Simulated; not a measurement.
Band offset of MgS/KF (001) on KF by the potential line-up, from a (001) superlattice of 6 layers of MgS and 6 of KF (both in the rock salt type), in-plane lattice that of KF; the cell holds Mg6S6K6F6. Offsets are the edge of KF less that of MgS.

Levels used, each named beside its values: PBE (plane waves to 420 eV, PAW); HSE06 (plane waves to 420 eV, PAW). Geometries and values that name no level are of the first. Scalar-relativistic, without spin–orbit coupling; PBE gaps are too small against experiment. Its k-point mesh 6×6×1, Fermi–Dirac width 0.01 eV. HSE06 ran on meshes of its own (5×5×4); its edges and gaps are taken over the mesh and over extra points off it, mostly where PBE has its edges.

| quantity (eV) | MgS | KF |
|---|---|---|
| valence edge over the bulk's mean potential (HSE06) | 2.432 | -3.119 |
| conduction edge over the same (HSE06) | 5.848 | 4.825 |

In the superlattice the mean electrostatic potential energy in KF lies +0.226 eV against that in MgS (PBE).

Work out the offsets and the type of alignment.

Valence: -3.119 − (2.432) + (+0.226) = -5.32 eV. Conduction: 4.825 − (5.848) + (+0.226) = -0.80 eV. At this level the junction is type II (staggered). HSE06 too gives wide-gap fluorides such as KF much too small a gap, by more than this conduction offset, so the real alignment may be of another type.
